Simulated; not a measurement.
Surface: Si(100) 2x1 dimer surface, one row of 4 dimers, 5 layers, bottom layer H-capped and fixed, every top atom capped by H; cell 7.7 x 15.3 Å; two neighbouring H replaced by OH; about 5 Å thick over the host's atoms, 24 atoms held; the lower dihydride is canted and the layers over it are shifted sideways by a few tenths of an Å, alike in all states. Method: PBE-D3(BJ) (plane waves to 420 eV, PAW). Sampling: 2x1x1 k points. The slab states were run without spin polarisation. No Hubbard U. Results hold for this slab, coverage and mesh. All energies are electronic energies at 0 K, without vibrations. Each state was relaxed from one prepared geometry.

End state of this step: the surface fragment of DMZ exchanges a second ligand with a neighbouring O-H group. Atoms near the product:

```csv
atom,x (Å),y (Å),z (Å)
H(30),1.142,4.468,8.998
H(31),-3.059,4.468,8.998
O(62),-2.743,8.291,9.142
O(64),0.826,8.294,9.141
H(65),-0.052,6.419,10.922
Zn(a0),-0.959,8.259,9.140
C(a5),-0.959,5.836,11.129
H(a6),-0.957,4.938,10.502
H(a7),-0.961,5.551,12.186
H(a8),-1.868,6.416,10.919
```

### Question
What energy does it take to move CH4 into the gas, one a cell, with the surface relaxed behind it, and what are its closest contacts before it leaves?

### Answer
0.18 eV. Its closest contacts to the rest of the cell: H(a6)...H(30) 2.62 Å, H(a6)...H(31) 2.63 Å, H(65)...Zn(a0) 2.72 Å.

Here DMZ is dimethylzinc.
